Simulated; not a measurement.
MgSe, alloy series

Base system: MgSe in the rock salt structure (space group Fm-3m, No. 225; a = 5.450 Å).

The other end (x = 1) is MgMo in the rock salt structure (space group Fm-3m, No. 225; a hypothetical phase, not in the database extracts checked): 17.95 Å³/atom, gap zero; this end may not be an ambient phase.

Mo replaces a fraction x of Se; each row is one arrangement (x, atoms in the cell, starting space group or random), fully relaxed.

All numbers come from PBEsol, PAW, 420 eV (no SOC).

Notes on the quantities. mixing energy: to 0.01 eV only: unlike meshes or grids; against an end that may be hypothetical; deviation of the volume from the linear: Vegard-type) interpolation.

| change | mixing energy | density | deviation of the volume from the linear |
|---|---|---|---|
| base | – | 4.24 g/cm³ | – |
| x(Mo) = 0.5, 8 atoms, Pmmn | -0.27 eV/atom | 4.51 g/cm³ | +7.9 % |
| x(Mo) = 0.667, 6 atoms, I4/mmm | -0.60 eV/atom | 4.78 g/cm³ | +6.4 % |
| x(Mo) = 0.75, 8 atoms, I4/mmm | +0.48 eV/atom | 4.83 g/cm³ | +7.6 % |

The magnetic state is the one reached from the starting moments; the real material's order can differ, and small cells can't hold many antiferromagnetic ones. These are small ordered cells, not random alloys; other orderings at the same x differ. No phonon test of stability was made. Starting moments died away, wholly or in part, for x(Mo) = 0.75, 8 atoms, I4/mmm; another magnetic solution may exist. Spin-polarised in the final run: Mg4Mo3Se; the other runs are not. MgMo has a high density of states at the Fermi level and may be magnetic at this level. Under x(Mo) = 0.5, 8 atoms, Pmmn and x(Mo) = 0.667, 6 atoms, I4/mmm the cell changed shape so far that it is another structure.
